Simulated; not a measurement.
Consider Al3Pd2 (space group P-3m1, No. 164; a cell from a computed database, its experimental status unchecked).

```yaml
crystal:
  lattice:
    - [4.21007, 0.00000, 0.00000]
    - [-2.10503, 3.64603, 0.00000]
    - [0.00000, 0.00000, 5.13952]
  atoms:
    - { symbol: Al, position: [0.00000, 0.00000, 0.00000] }
    - { symbol: Al, position: [0.33333, 0.66667, 0.64541] }
    - { symbol: Al, position: [0.66667, 0.33333, 0.35459] }
    - { symbol: Pd, position: [0.33333, 0.66667, 0.15562] }
    - { symbol: Pd, position: [0.66667, 0.33333, 0.84438] }
```

Cartesian axes are those of the cell as printed.

Computed with PBEsol (PAW, spin-orbit coupling left out).

Base values:

The pressure is 0.0 GPa.

One thing is altered: tensor shear ε_xz = −2.68 % (engineering shear γ = -0.0536), atoms relaxed at fixed cell.

Problem. What does the calculation give for the largest internal atomic displacement and pressure after the change?

Solution. The largest internal atomic displacement amounts to 0.023 Å; the pressure (mean of the normal stresses, compression positive) goes from zero to 0.2 GPa.

The cells carry an imposed strain or load. Stability against distortions was not tested. The final runs are not spin-polarised.
